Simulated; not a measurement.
A set of related cells and their work function (top / bottom face where they differ).

Cell A: a slab of Ir (fcc, Fm-3m) cut along (100), 6 atoms, square cell of 2.74 Å (7.5 Å²), symmetry P4/nmm, 9.5 Å thick under 16 Å of vacuum, in-plane vectors held at the crystal's; planes from bottom to top: Ir × 6; all atoms within 0.5 Å of the crystal's sites, so no reconstruction; spin state with PBE: run without spin, k-point mesh 17×17×1.
```yaml
crystal:
  lattice:
    - [2.73774, 0.00000, 0.00000]
    - [0.00000, 2.73774, 0.00000]
    - [0.00000, 0.00000, 25.67938]
  atoms:
    - { symbol: Ir, position: [0.50000, 0.50000, 0.31503] }
    - { symbol: Ir, position: [0.00000, 0.00000, 0.38627] }
    - { symbol: Ir, position: [0.50000, 0.50000, 0.46221] }
    - { symbol: Ir, position: [0.00000, 0.00000, 0.53779] }
    - { symbol: Ir, position: [0.50000, 0.50000, 0.61373] }
    - { symbol: Ir, position: [0.00000, 0.00000, 0.68497] }
```

Cell B: a slab of composition Ir31 built on Ir (fcc, Fm-3m) (100), with 27 atoms on that crystal's sites, 31 atoms, rectangular cell of 13.69 × 2.74 Å (37.5 Å²), symmetry Pmm2, 10.2 Å thick under 16 Å of vacuum, in-plane vectors held at the crystal's; planes from bottom to top: Ir5 × 5 | Ir6; spin state with PBE: run without spin, k-point mesh 3×13×1.
```
Ir
1.0
   13.68871     0.00000     0.00000
    0.00000     2.73774     0.00000
    0.00000     0.00000    26.37815
Ir
31
Direct
  0.99757   0.00000   0.30703
  0.19645   0.00000   0.30739
  0.39531   0.00000   0.30703
  0.59589   0.00000   0.30666
  0.79699   0.00000   0.30666
  0.09687   0.50000   0.37689
  0.29615   0.50000   0.37689
  0.49581   0.50000   0.37602
  0.69650   0.50000   0.37577
  0.89719   0.50000   0.37601
  0.99685   0.00000   0.45055
  0.19639   0.00000   0.45197
  0.39593   0.00000   0.45056
  0.59553   0.00000   0.44946
  0.79725   0.00000   0.44945
  0.09503   0.50000   0.52581
  0.29782   0.50000   0.52581
  0.49633   0.50000   0.52408
  0.69645   0.50000   0.52238
  0.89652   0.50000   0.52408
  0.99477   0.00000   0.59792
  0.19639   0.00000   0.59664
  0.39809   0.00000   0.59793
  0.59726   0.00000   0.59439
  0.79563   0.00000   0.59445
  0.03247   0.00000   0.69198
  0.19628   0.50000   0.68088
  0.36001   0.00000   0.69201
  0.52425   0.50000   0.67197
  0.69627   0.00000   0.67946
  0.86815   0.50000   0.67206
```

Computed with an electronic-structure code (plane waves, PAW), the program's default PAW set, cutoff 420 eV, 500 eV for r2SCAN. The structures are at rest with PBE, within the held lattices; other levels are single points on them. Neutral cells; Fermi-Dirac smearing of at most 0.10 eV in the solids, energies taken to zero width. The lattices are those relaxed with PBE or held as stated, so at other levels the solids can be strained, which adds to the spread. Larger cells are relaxed from a start prepared with the learned potential CHGNet, on a coarser mesh till forces fall under 0.03 eV/Å, which some starts already meet. No structure search was made; lower ones may exist. The runs are scalar-relativistic, without spin-orbit coupling. Values are for these cell sizes. A dispersion term ran beside these levels; it doesn't touch the electrons. Vacuum level less Fermi level; the slabs are metallic.

Predict the work function (top / bottom face where they differ) (eV) of each cell with PBE.


```csv
cell,PBE
A,5.55
B,5.24 / 5.55
```

With PBE the top face's value of A exceeds that of B by 0.31 eV.

And at the other levels?


```csv
system,r2SCAN
A,5.63
B,5.27 / 5.64
```

With r2SCAN the top face's value of A exceeds that of B by 0.36 eV.

The program is a code for electronic structure.
